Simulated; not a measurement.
Alloy series in CaF2

The reference is CaF2 (space group Pmc2_1, No. 26; a = 3.4697 Å, b = 4.1055 Å, c = 5.8761 Å; a cell from a computed database, its experimental status unchecked; not the cubic fluorite phase that CaF2 takes at ambient conditions).

The other end (x = 1) is BaF2 (space group Pmc2_1, No. 26; a hypothetical phase, not in the database extracts checked): 20.42 Å³/atom, gap 5.91 eV; BaF2 too is cubic fluorite at ambient conditions.

Ba replaces a fraction x of Ca; each row is one arrangement (x, atoms in the cell, starting space group or random), fully relaxed.

Calculations: DFT with PBEsol, PAW potentials and a 420 eV plane-wave cutoff, no SOC.

Notes on the quantities. deviation of the volume from the linear: Vegard-type) interpolation; gap character: in this cell's own zone, which can be folded.

| change | deviation of the volume from the linear | gap character | shortest interatomic distance |
|---|---|---|---|
| base | – | – | 2.188 Å |
| x(Ba) = 0.25, 12 atoms, Cm | +0.5 % | indirect, M₂ → Γ | 2.160 Å |
| x(Ba) = 0.5, 12 atoms, Cm | [?] | [?] | [?] |
| x(Ba) = 0.5, 12 atoms, Pmc2_1 | -8.5 % | indirect, S–R (50 % along) → Γ | 2.275 Å |
| x(Ba) = 0.75, 12 atoms, Pm | -1.5 % | [?] | – |
| x(Ba) = 0.75, 12 atoms, Cm | +3.5 % | indirect, M₂ → Γ | 2.171 Å |

Question: What belongs in the blanks?

Answer: 
- x(Ba) = 0.5, 12 atoms, Cm, deviation of the volume from the linear: +9.0 %
- x(Ba) = 0.5, 12 atoms, Cm, gap character: indirect, A → Γ
- x(Ba) = 0.5, 12 atoms, Cm, shortest interatomic distance: 2.136 Å
- x(Ba) = 0.75, 12 atoms, Pm, gap character: indirect, C₂ → Γ

Each cell is one ordered arrangement of few atoms, which overstates ordering effects compared with a random alloy. Stability against distortions was not tested. Under x(Ba) = 0.5, 12 atoms, Pmc2_1 the cell changed shape so far that it is another structure. The Cm cell at x(Ba) = 0.5 also sheared and swelled strongly as it relaxed. The large volume deviations of these two cells therefore reflect a change of structure, not mere mixing of Ca and Ba. k-point labels follow each cell's own Brillouin zone.
